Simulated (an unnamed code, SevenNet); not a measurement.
For CaZn2P2 (P-3m1, No. 164, 5 atoms in the cell; start mp-9569), the machine-learned potential SevenNet-l3i5 (trained on PBE and PBE+U data) gives:

```
Quantity             Result
------------------  -------
lattice constant a  4.048 Å
c axis length       6.859 Å
```

### Question
What does PBEsol (unnamed code, plane waves, PAW) give for the same quantities?

### Answer

- lattice constant a: 3.984 Å (drops by 1.6 %)
- lattice parameter c: 6.728 Å (drops by 1.9 %)

Changes are worked out from the printed values.

Unless a cell is named, each level is at its own relaxed cell (SevenNet-l3i5 19.47, PBEsol 18.49 Å³/atom).

Caveats: the relaxation could not lower the start's symmetry, so the cell can be a saddle point above a distorted one (SevenNet-l3i5, PBEsol). The unnamed code's density-functional and Hartree–Fock values are scalar-relativistic unless marked +SOC, with PAW data made under PBE.

A start named mp-… is a Materials Project structure, which need not be a measured phase.
